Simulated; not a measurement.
**NbBr4 (space group C2/m, No. 12; made of chains)**

```
NbBr4
1.0
    6.28072    -3.54872     0.00000
    6.28072     3.54872     0.00000
   -5.84132     0.00000     6.63478
Nb Br
2 8
Direct
  0.21696   0.78304   0.00000
  0.78304   0.21696   0.00000
  0.21427   0.21427   0.17198
  0.78573   0.78573   0.82802
  0.27843   0.78762   0.30593
  0.72157   0.21238   0.69407
  0.21238   0.72157   0.69407
  0.78762   0.27843   0.30593
  0.68552   0.68552   0.14951
  0.31448   0.31448   0.85049
```

The values are results of PBEsol/PAW, without spin-orbit coupling, not measurements. Settings: 6×6×5 k-points, 0.05 eV Fermi–Dirac smearing.

The volume per atom is 29.58 Å³, the density is 4.63 g/cm³ and the band gap is 0.80 eV, indirect, from a general k-point at (0.17, 0.33, 0.40) in reciprocal-lattice units to Γ. The lowest conduction-band minima above the VBM is Γ 0.80 eV. The total energy is -3089.175 eV/atom (σ→0; compares only within this code and set-up).

No phonon test of stability was made. No dispersion term is included in the PBEsol runs.
